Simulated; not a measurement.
# What biaxial strain +2.50 %, plane normal [001], relaxed out of plane does to YN

The parent structure is YN in the rock salt structure (space group Fm-3m, No. 225; a = 4.8957 Å). Axes: x, y, z lie along the cube axes.

Perturbation: biaxial strain +2.50 %, plane normal [001], relaxed out of plane (Cartesian); in-plane vectors clamped, the third vector and the atoms free.

Computed with r2SCAN (PAW, no spin-orbit coupling). Settings: 12×12×12 k-points, 0.05 eV Fermi–Dirac smearing.

| quantity | base | changed | shift |
|---|---|---|---|
| volume per atom | 14.67 Å³ | 15.22 Å³ | +0.55 Å³ |
| space group | Fm-3m (No. 225) | I4/mmm (No. 139) | – |
| shortest interatomic distance | 2.448 Å | 2.418 Å | -0.030 Å |
| energy relative to the base (free energy F) | 0 meV/atom | +20 meV/atom | +20 meV/atom |
| band gap | 0.58 eV | 0.47 eV | -0.11 eV |
| gap character | – | indirect, Γ → M | – |
| smallest direct gap | 0.98 eV | 0.99 eV | +0.003 eV |
| electron mass | 1.3 mₑ along k, 0.15 mₑ across (at X) | 1.2 mₑ along k, 0.16 mₑ across (at X) | – |
| hole mass | – | 0.17 mₑ out of plane, 1.1 mₑ in plane (at Γ) | – |
| valence-band top at Γ (three highest levels, from the VBM) | 0.00, 0.00, 0.00 eV | 0.00, -0.15, -0.15 eV | – |
| valley order (the lowest conduction-band minima on the path, energy above the VBM, named in the base's zone) | X along ⟨100⟩ 0.58 eV | X along [001] 0.47 eV; X along [100] 0.58 eV | – |
| out-of-plane strain | – | -1.22 % | – |
| ratio −ε⊥/ε∥ | – | 0.49 | – |
| mean in-plane stress (compression positive) | – | -8.0 GPa | – |

Cost of the whole job for the changed cell (relaxation, final SCF and bands): about 50 core-seconds (a rough figure).

Masses are band curvatures over ±0.01 Å⁻¹ around the edge. Along k means along the line from Γ to the band edge. Stability against distortions was not tested. k-point labels follow each cell's own Brillouin zone.
